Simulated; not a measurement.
Formation energies carbides, borides, silicides and germanides

Each is the energy of the compound less that of its elements in their usual solids (graphite, black P, α-B, solid Br, I and Hg) or diatomic gases, per atom. Values in eV/atom.

All numbers come from an electronic-structure code, plane waves with PAW, the program's default PAW set, cutoff 420 eV, 500 eV for r2SCAN. The structures are at rest with PBE; other levels are single points on them. Neutral cells; Fermi-Dirac smearing of at most 0.10 eV in the solids, energies taken to zero width. The lattices are those relaxed with PBE, so at other levels the solids can be strained, which adds to the spread. Larger cells are relaxed from a start prepared with the learned potential CHGNet, on a coarser mesh till forces fall under 0.03 eV/Å, which some starts already meet. A dispersion term (D3(BJ), or D4 for r2SCAN) was computed beside these levels and is taken off wherever the name lacks it. The PAW files were made for PBE and serve at the other functionals too. Space groups of crystals are read within 0.01 Å. Nuclei at rest; no vibrational terms. Cells are local rest points, mostly with their start's symmetry. The runs are scalar-relativistic, without spin-orbit coupling. No search over spin orders was made beyond those shown. FeGe (P2₁3); parallel moments: The state moves with the level: FeGe (P2₁3) has a net moment, per cell of four Fe and four Ge atoms, of 7.3 μB with r2SCAN and 4.2 μB with PBE; Fe (bcc) has a net moment per atom of 2.6 μB with r2SCAN and 2.2 μB with PBE. For some rows: where moments are parallel, another order may lie lower. † marks rows with a model cell or a structure that isn't matched here to a measured phase.

```tsv
system	PBE	r2SCAN
Au15Si4 (I-43d) †	0.09	0.13
SiGe (P1) †	0.02	0.01
NiGe (Pnma); no moments †	-0.30	-0.27
FeGe (P2₁3); parallel moments	-0.09	0.12
Ag15Si4 (I-43d) †	0.12	0.15
```

Shifts between the levels in this table:
- r2SCAN less PBE: mean 0.06, median 0.04, from -0.01 to 0.21 eV/atom, with a change of sign in one of five rows.

The five rows are a draw from the systems computed at all these levels, not a survey.
